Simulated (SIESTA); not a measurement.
SIESTA is run on SrMgPt (Pnma, 12 atoms in the cell), and the run fails. The aim is a self-consistent single point with DFT, GGA PBEsol, numerical atomic orbitals DZP, PseudoDojo PBEsol standard norm-conserving potentials (rewritten from UPF to PSML).

Input as run:

```
# files in the folder: Sr.psml Mg.psml Pt.psml (PseudoDojo PBEsol standard)
SystemName  SrMgPt
SystemLabel srmgpt

NumberOfAtoms                12
NumberOfSpecies              3
%block ChemicalSpeciesLabel
  1 38 Sr
  2 12 Mg
  3 78 Pt
%endblock ChemicalSpeciesLabel
LatticeConstant              1.0 Ang
%block LatticeVectors
     7.572990000    0.000000000    0.000000000
     0.000000000    4.443390000    0.000000000
     0.000000000    0.000000000    8.580310000
%endblock LatticeVectors
AtomicCoordinatesFormat      ScaledCartesian
%block AtomicCoordinatesAndAtomicSpecies
     0.206288248    1.110847500    7.052585805  1
     7.366701752    3.332542500    1.527724196  1
     3.580206752    3.332542500    2.762430805  1
     3.992783248    1.110847500    5.817879196  1
     1.034621894    1.110847500    3.742645419  2
     6.538368106    3.332542500    4.837664581  2
     2.751873106    3.332542500    8.032800419  2
     4.821116894    1.110847500    0.547509581  2
     2.131039386    1.110847500    1.006813575  3
     5.441950614    3.332542500    7.573496425  3
     1.655455614    3.332542500    5.296968575  3
     5.917534386    1.110847500    3.283341425  3
%endblock AtomicCoordinatesAndAtomicSpecies

XC.functional                GGA
XC.authors                   PBEsol
PAO.BasisSize                DZP
PAO.EnergyShift              0.01 Ry
MeshCutoff                   350 Ry
%block kgrid.MonkhorstPack
    3   0   0  0.0
    0   5   0  0.0
    0   0   3  0.0
%endblock kgrid.MonkhorstPack
OccupationFunction           MP
OccupationMPOrder            0
ElectronicTemperature        1578.21 K
Spin                         spin-orbit
%block DM.InitSpin
  1 0.00 0.00 0.00
  2 0.00 0.00 0.00
  3 0.00 0.00 0.00
  4 0.00 0.00 0.00
  5 0.00 0.00 0.00
  6 0.00 0.00 0.00
  7 0.00 0.00 0.00
  8 0.00 0.00 0.00
  9 0.00 0.00 0.00
  10 0.00 0.00 0.00
  11 0.00 0.00 0.00
  12 0.00 0.00 0.00
%endblock DM.InitSpin

MaxSCFIterations             150
SCF.Mixer.Method             Pulay
SCF.Mixer.Weight             0.1
SCF.Mixer.History            6
SCF.DM.Tolerance             1.0E-05
Diag.ParallelOverK           true
WriteForces                  true
Charge.Mulliken              end
```

Output, abridged:

```
reinit: Reading from file input.fdf

reinit: System Name: SrMgPt
reinit: System Label: srmgpt

NOTE on units for spin output:
{S} is the spin magnetic moment, in units of the Bohr magneton,
assuming a g-factor for the electron spin of exactly 2.
The spin magnetic moment is then numerically equal to the charge inbalance,
in units of electrons, between the spin-up and -down channels.

Reading KB projs from Sr psml data
The PSML file does not contain lj projs
The PSML file does not contain lj projs

Stopping Program from Node:    0
Stopping Program from Node:    0
```

### Question
From the messages shown, name the fault and mend the input.

### Answer
The fault is spin-orbit coupling with scalar-relativistic potentials; here the program stops on it instead of giving results. To fix it, use fully relativistic potentials, or drop the coupling. The program stopped before any SCF iteration.

An input that runs soundly differs in these lines (not the only fix; some lines may just follow from the change or write a value another way):
```diff
-Spin                         spin-orbit
-%block DM.InitSpin
-  1 0.00 0.00 0.00
-  2 0.00 0.00 0.00
-  3 0.00 0.00 0.00
-  4 0.00 0.00 0.00
-  5 0.00 0.00 0.00
-  6 0.00 0.00 0.00
-  7 0.00 0.00 0.00
-  8 0.00 0.00 0.00
-  9 0.00 0.00 0.00
-  10 0.00 0.00 0.00
-  11 0.00 0.00 0.00
-  12 0.00 0.00 0.00
-%endblock DM.InitSpin
```

With that input, the run converged in 15 iterations: free energy E − TS -24379.0681 eV; Fermi level (on the code's own zero) -3.54 eV; pressure 2.92 GPa; largest force (vector length) 0.187 eV/Å (DFT, GGA PBEsol, numerical atomic orbitals DZP, PseudoDojo PBEsol standard norm-conserving potentials (rewritten from UPF to PSML)).

On the sound input: the starting cell comes from a database of computed structures (which also holds hypothetical and non-ambient phases and stackings), without a prior relaxation at this level. Spin polarisation is off. Values carry the incompleteness of an atom-centred basis.
